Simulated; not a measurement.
Given:

```
CELL_PARAMETERS angstrom
      3.53745     0.00000     0.00000
     -1.76872     3.06352     0.00000
      0.00000     0.00000    15.59435
ATOMIC_POSITIONS crystal
  Te 0.00000 0.00000 0.13484
  Mo 0.66667 0.33333 0.25000
  Te 0.00000 0.00000 0.36516
  Te 0.00000 0.00000 0.63484
  Mo 0.33333 0.66667 0.75000
  Te 0.00000 0.00000 0.86516
```

This is a hypothetical stacking of MoTe2 layers, with Te directly above Te across the interlayer gap, not the usual 2H stacking. No spin polarisation.

Computed with r2SCAN+rVV10, no SOC. k-mesh 11×11×3 (Γ-centred); smearing 0.05 eV (Fermi–Dirac).

Q: What is the computed band gap?

A: 1.14 eV.

Q: Predict the gap character (in this cell's own zone, which can be folded).

A: Indirect, H → K–Γ (40 % along).

Spin-orbit coupling is missing from the scalar runs, and it is large for Te. No symmetry-breaking start was tried, so stability is untested.
